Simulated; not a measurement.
Functionals compared on F on the 1x1 (110) surface of 3C silicon carbide (cut with top plane C + Si), one in a 2x2 cell, started at the site 'hollow Si', in the program (plane waves, PAW). The structure was relaxed with PBE; the other rows are single points on it, each with its references at the same level. Cutoff 420 eV (500 eV for r2SCAN).

Model: 49-atom slab, 7.7 Å thick at the start under the adsorbate (thin: gaps and levels are the slab's own), 3x3x1 mesh, Fermi-Dirac 0.01 eV, dipole correction, 24 atoms held, the rest relaxed; start symmetry kept, larger cells not searched; spin-polarised, ending with about 1.0 μB a cell; orders that need a larger cell were not tried, no spin-orbit, no U, no dispersion correction. At the end it is bonded to Si. In PBE it is, or lies within 0.03 eV of, the lowest of the starts that converged. These notes are the PBE run's. RPBE: The program's check for a lower electronic state was not made. r2SCAN: The program's check for a lower electronic state was not made. Adsorption energies are against ½ F2(g). A negative adsorption energy means that the adsorbate is more stable on the surface than in its reference.

```json
[
 {"functional": "PBE", "adsorption energy (eV)": "-4.14", "magnetic moment of the cell (μB)": "1.00", "rough cost of the single point": "–"},
 {"functional": "RPBE", "adsorption energy (eV)": "-4.01", "magnetic moment of the cell (μB)": "1.00", "rough cost of the single point": "roughly 5 core-minutes"},
 {"functional": "r2SCAN", "adsorption energy (eV)": "-4.51", "magnetic moment of the cell (μB)": "1.00", "rough cost of the single point": "around 8 core-minutes (rough)"}
]
```

The program is a code for electronic structure.
